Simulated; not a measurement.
The reference is KNbO₃ in the cubic perovskite structure (space group Pm-3m, No. 221; a = 3.986 Å). Axes: x, y, z lie along the cube axes.

Level of theory: Kohn–Sham DFT with the PBEsol functional, run with PAW and 420 eV plane waves, no SOC.

Before the change:

- Band gap = 1.53 eV
- Shortest interatomic distance = 1.993 Å
- Smallest direct gap = 2.18 eV

Now apply this change: the symmetric strain tensor [0.0105 -0.0066 0.0028; -0.0066 0.0067 0.0011; 0.0028 0.0011 0.0101]; the atoms relax in the strained cell.

Question: What happens to the stress?

Answer: The stress (xx, yy, zz, yz, xz, xy; compression positive) comes out as (-5.28, -4.13, -5.16, -0.21, -0.51, 1.21) GPa.

Question: Estimate the effect on the band gap.

Answer: The band gap shrinks by 0.08 eV to 1.45 eV.

Question: Predict the new shortest interatomic distance.

Answer: The shortest interatomic distance goes up by 0.0134 Å to 2.007 Å.

Question: Estimate the effect on the smallest direct gap.

Answer: The smallest direct gap drops by 0.09 eV (2.18 eV → 2.09 eV).

Question: Predict the new energy relative to the base.

Answer: The energy grows by 6.3 meV/atom.

Whether these cells are dynamically stable was not tested. Many cubic perovskites are stable only at high temperature; tilts and polar distortions were not tested. This is not the structure that KNbO3 has at room temperature and ambient pressure.
